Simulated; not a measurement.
# Response to strain in ZnSiP2

The parent structure is ZnSiP2 in the chalcopyrite structure (space group I-42d, No. 122; a = 5.306 Å, c = 10.380 Å). Axes: x, y, z lie along a, b, c of the conventional cell.

Strains are applied to the cell and any free atomic positions relax; under biaxial strain the out-of-plane vector relaxes too.

Method: LDA/PAW, scalar-relativistic without spin-orbit coupling.

| biaxial strain, plane normal [001], relaxed out of plane (%) | out-of-plane strain (%) |
|---|---|
| -3 | 2.83 |
| -2.25 | 2.13 |
| -1.5 | 1.43 |
| -0.75 | ? |
| 0 | 0.00 |

**Question.** Fit ε⊥ = −νε + γε² (strains in %) to the rows shown and predict the withheld row.

**Answer.** Least squares on the printed values gives ν = 0.96 (the biaxial Poisson response) and γ = -0.006 (largest residual 0.00 %); this predicts 0.72 %, and the run gives 0.73 %, in agreement.

Whether these cells are dynamically stable was not tested.
